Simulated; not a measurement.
**By hand: energy of the reaction between neutral defects in BP (zinc blende, F-43m)**

We look at the energy of the reaction between neutral defects in BP (zinc blende, F-43m). Reaction: cell B + 1/2 H2 (gas) → cell A. A negative value means that the right-hand side lies lower.

A: a supercell of 64 sites of BP (zinc blende, F-43m) with S on a P site (4 B at 1.99–2.03 Å); H off the lattice sites (1 S at 1.89 Å and 3 P at 1.94 Å); the closest two of these centres are 1.9 Å apart; spin state with PBE: run without spin.

B: a supercell of 64 sites of BP (zinc blende, F-43m) with S on a P site (4 B at 1.99 Å); an odd number of electrons; spin state with PBE: no moments.

The program with PAW potentials; structures come from PBE relaxations, nuclei static, no net charge. The program runs with its PAW set soft_1. Other levels take these structures. The lattices are those relaxed with PBE, so at other levels the solids can be strained, which adds to the spread. Larger cells are relaxed from a start prepared with the learned potential CHGNet, on a coarser mesh till forces fall under 0.03 eV/Å, which some starts already meet. A dispersion term (D3(BJ), or D4 for r2SCAN) was computed beside these levels and is taken off wherever the name lacks it. Space groups of crystals are read within 0.01 Å. Cell A has symmetry R3m within 0.02 Å and got no random move, so less symmetric positions, which may lie lower, weren't tried.

Total energies of the cells in eV, at zero smearing width. They compare only within one column; the weights balance every element.

```json
[
 {"cell": "A: BP:H_i + S_P", "atoms": "65", "weight": "+1", "PBE": "-29357.16228", "r2SCAN+D4": "-29501.50182"},
 {"cell": "B: BP:S_P", "atoms": "64", "weight": "−1", "PBE": "-29343.00576", "r2SCAN+D4": "-29487.31107"},
 {"cell": "H2 (gas)", "atoms": "2", "weight": "−1/2", "PBE": "-31.74397", "r2SCAN+D4": "-31.88983"}
]
```

PBE: (-29357.16228) − (-29343.00576) − 1/2 × (-31.74397) = 1.715 eV.

r2SCAN+D4: (-29501.50182) − (-29487.31107) − 1/2 × (-31.88983) = 1.754 eV.

What follows from the PBE value: Per mole of the reaction as written, 1.715 eV × 96.485 = 165.5 kJ.
